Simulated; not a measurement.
A zone-centre phonon calculation of a (100) slab of Au (cut from a parent of space group no. 225; 4 atoms in the cell) with the program.

Method of the run: PBE (plane waves, PAW).

```xyz
4
Lattice="2.9690 0.0000 0.0000 -2.9690 2.9690 0.0000 0.0000 0.0000 22.2569" Properties=species:S:1:pos:R:3 pbc="T T T"
Au     0.0000     0.0000    10.0856
Au     1.4845     1.4845     8.0000
Au     0.0000     0.0000    14.2569
Au     1.4845     1.4845    12.1713
```

Reference input (self-consistent single point, DFT, PBE, plane waves, default PAW files): basis.ecutwfc = 420 eV; kpoints.mp_grid.grid = 10 10 1; hamiltonian.xc = pbe; hamiltonian.pseudopotentials = {kind: paw} (the program's default PAW files); scf.occupations.method = gaussian; scf.occupations.width = 0.136 eV. This run's input differs from it in these lines:

```diff
@@ -20,6 +20,4 @@
   occupations: { method: gaussian, width: 0.136 }
-output:
-  forces: true
-  eigenvalues: true
-  stress: true
+phonons:
+  method: dfpt
```

Output (repeated stretches shortened):

```
SCF iter   1: F=—  HF=-52596.281665 eV  |F-HF|=—  |Δ(HF+E_count)|=         —  Δρ=2.68e-3  dr2=1.53e-1  ethr=1.77e-3  ⟨swp⟩=7.9  Hψ=7129  notcnv=0  defer=7
all-band conjugate gradients solve this SCF's bands
preconditioner: auto → LDOS
SCF iter   2: F=—  HF=-52596.278367 eV  |F-HF|=—  |Δ(HF+E_count)|=   3.30e-3  Δρ=1.77e-3  dr2=1.37e-2  ethr=2.01e-4  ⟨swp⟩=2.7  Hψ=2764  notcnv=0  defer=57
   [... lines left out ...]
SCF iter   8: F=—  HF=-52596.275586 eV  |F-HF|=—  |Δ(HF+E_count)|=   5.75e-8  Δρ=8.47e-7  dr2=3.33e-9  ethr=8.06e-11  ⟨swp⟩=2.3  Hψ=2576  notcnv=0  defer=56
SCF iter   9: F=—  HF=-52596.275586 eV  |F-HF|=—  |Δ(HF+E_count)|=   1.68e-8  Δρ=2.07e-7  dr2=7.72e-11  ethr=4.38e-12  ⟨swp⟩=2.4  Hψ=2486  notcnv=0  defer=56
SCF iter  10: F=—  HF=-52596.275586 eV  |F-HF|=—  |Δ(HF+E_count)|=   1.42e-9  Δρ=8.66e-8  dr2=1.52e-11  ethr=1.00e-12  ⟨swp⟩=16.2  Hψ=10287  notcnv=0
SCF iter  11: F=-52596.275586 eV  HF=-52596.275586 eV  |F-HF|=2.91e-11  |Δ(HF+E_count)|=  3.64e-11  Δρ=1.79e-8  dr2=6.19e-13  ethr=1.00e-12  ⟨swp⟩=6.7  Hψ=7616  notcnv=0
SCF 1 converged in 11 iterations: F = -52596.275586 eV  dr2 = 6.19e-13
DFPT response loops at Γ: preconditioner auto → none (partly filled bands, converged f_vac=0.571); β = 0.50; Broyden in place of MSR1
Free energy (F): -52596.275586 eV
Internal energy: -52596.261322 eV  (E = F + TS)
E sigma→0 (E₀):  -52596.268454 eV
Entropy (-TS):   -0.014264 eV (-3.566 meV/atom)
Fermi energy:    3.842058 eV
--- Phonons (Γ-DFPT): 4 representative perturbations + reference, on 36 of 100 k-points (Σ response iterations 14) ---
  k mesh reduced under 2 symmetry operations, with k and −k counted as one. Each operation leaves every solved perturbation unchanged …
  ASR residual: 6.773e-5 → 0.000e0 eV/Å²; symmetrization residual: 1.071e-4 eV/Å²
  ASR residual per site (eV/Å²): 6.77e-5 4.21e-5 4.21e-5 6.77e-5
  Γ frequencies (cm⁻¹): 0.00 0.00 0.00 21.05 21.05 45.46 45.46 48.43 64.09 64.09 88.15 115.77
  non-analytic LO–TO correction: not included (Born effective charges unavailable; polar crystals: no LO–TO splitting at Γ)
```

The run converged in 11 iterations. 

Summary of the result:
* **Free energy E − TS (on the zero of these files)**: -52596.2756 eV
* **Fermi level (on the code's own zero)**: 3.84 eV
* **Zone-centre frequencies (cm⁻¹; negative means imaginary)**: 0, 0, 0, 21, 21, 45, 45, 48, 64, 64, 88, 116

The starting cell comes from a database of computed structures (which also holds hypothetical and non-ambient phases and stackings), without a prior relaxation at this level. The slab is cut from that crystal, and its faces are unrelaxed. Its lattice was rescaled in the plane by a random factor within 2.5 % of one. Spin-orbit coupling is off.

Cost on one core of a shared machine: roughly 3 min.

Keys are those of the program.
